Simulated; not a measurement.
# Several settings converged on Sn (I4_1/amd, 2 atoms in the cell)

```
CELL_PARAMETERS angstrom
     -2.92374     2.92374     1.59477
      2.92374    -2.92374     1.59477
      2.92374     2.92374    -1.59477
ATOMIC_POSITIONS crystal
  Sn 0.25000 0.75000 0.50000
  Sn 0.00000 0.00000 0.00000
```

Base method: PBE (plane waves, PAW).

Base settings: basis.ecutwfc = 30.9 Ry; kpoints.mp_grid.grid = 12 12 12; hamiltonian.xc = pbe; hamiltonian.pseudopotentials = {kind: paw} (the program's default PAW files); scf.occupations.method = gaussian; scf.occupations.width = 0.0073 Ry.

The count of work is k-points × plane waves × bands × iterations; it is no time. 

**The force threshold of a relaxation**

On Sn (Imma, 2 atoms in the cell): one atom moved by 0.15 angstrom.

In this ladder: relax = atoms.

The mesh stays at the base's, so the ladder's end is converged at best in this setting alone.

Only quantities that move along the ladder and can be compared are tabulated.

| relax.f_tol | free energy less the last step's (meV/atom) | largest force left (eV/Å) | relaxation steps |
|---|---|---|---|
| 0.2 eV/Å | 2.22 | 0.0609 | 2 |
| 0.1 eV/Å | 2.22 | 0.0609 | 2 |
| 0.05 eV/Å | 0.85 | 0.0371 | 2 |
| 0.03 eV/Å | 0.01 | 0.0040 | 3 |
| 0.02 eV/Å | 0.01 | 0.0040 | 3 |
| 0.01 eV/Å | 0.01 | 0.0040 | 3 |
| 0.005 eV/Å | 0.01 | 0.0040 | 4 |
| 0.002 eV/Å | 0.00 | 0.0003 | 4 |
| 0.001 eV/Å | 0.00 | 0.0003 | 4 |

Coarsest relax.f_tol that holds the largest force left within 0.02 eV/Å of the last step, with all finer ones: 0.03 eV/Å; the step before is off by 0.037 eV/Å.

Coarsest relax.f_tol that holds the free energy within 0.5 meV/atom of the last step, with all finer ones: 0.03 eV/Å; the step before is off by 0.85 meV/atom.

Two neighbours can agree and both be off: 0.2 eV/Å and 0.1 eV/Å differ by 0.00 meV/atom in the free energy, yet lie about 2.2 meV/atom from the last step.

**The size of a vacancy's supercell**

On Sn (I4_1/amd, 4 atoms in the cell), and larger cells.

Steps: 2 x 1 x 1 supercell, one Sn atom taken out, nothing relaxed; 2 x 2 x 1 supercell, one Sn atom taken out, nothing relaxed; and so on, with the mesh thinned in proportion.

Only quantities that move along the ladder and can be compared are tabulated.

| atoms | unrelaxed vacancy energy (eV) | count of work / last |
|---|---|---|
| 4 | 0.823 | 0.44 |
| 8 | 0.796 | 1.1 |
| 16 | 0.861 | 1.0 |

Smallest size that holds the unrelaxed vacancy energy within 0.05 eV: not settled: the last two steps still differ by 0.065 eV, over half the tolerance, so the ladder does not show it.

On the base run: the starting cell has typed, rounded lattice constants, without a prior relaxation at this level. Its lattice was rescaled by up to half a per cent.

Keys are those of the program.
